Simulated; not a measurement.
Start from ZrN in the rock salt structure (space group Fm-3m, No. 225; a = 4.596 Å; relaxed with 0.1 eV smearing). Axes: x, y, z lie along the cube axes.

(Cell as relaxed with PBE.)

Levels (PAW, earlier PAW set): PBE (420 eV, no spin-orbit coupling); r2SCAN (500 eV, spin-orbit coupling left out).

Each level relaxes its own structure.

```
base                      PBE    r2SCAN
-------------------  --------  --------
volume per atom      12.13 Å³  12.06 Å³
lattice parameter a   4.596 Å   4.587 Å
band gap                 zero      zero
```

The change: a pure shear with ε_xy = ε_yx = 0.0293, atoms relaxed at fixed cell.

```tsv
quantity	PBE	r2SCAN
stress (xx, yy, zz, yz, xz, xy; compression positive)	(0.4, 0.4, -0.2, 0.0, 0.0, -7.1) GPa	(withheld)
energy relative to the base (free energy F)	+16 meV/atom	(withheld)
shortest interatomic distance	2.298 Å	(withheld)
```

Problem. Predict the r2SCAN column.

Solution. 
- stress (xx, yy, zz, yz, xz, xy; compression positive), r2SCAN: (0.4, 0.4, -0.2, 0.0, 0.0, -7.6) GPa
- energy relative to the base (free energy F), r2SCAN: +17 meV/atom
- shortest interatomic distance, r2SCAN: 2.293 Å

PBE's energy relative to the base lies 1.0 meV/atom below r2SCAN's; PBE's shortest interatomic distance lies 0.0044 Å above r2SCAN's (0.2 %). Neither level is exact; r2SCAN is the comparison here, not a measurement.

The cells carry an imposed strain or load. Whether these cells are dynamically stable was not tested. The final runs are not spin-polarised. An odd electron count without spin: ZrN.
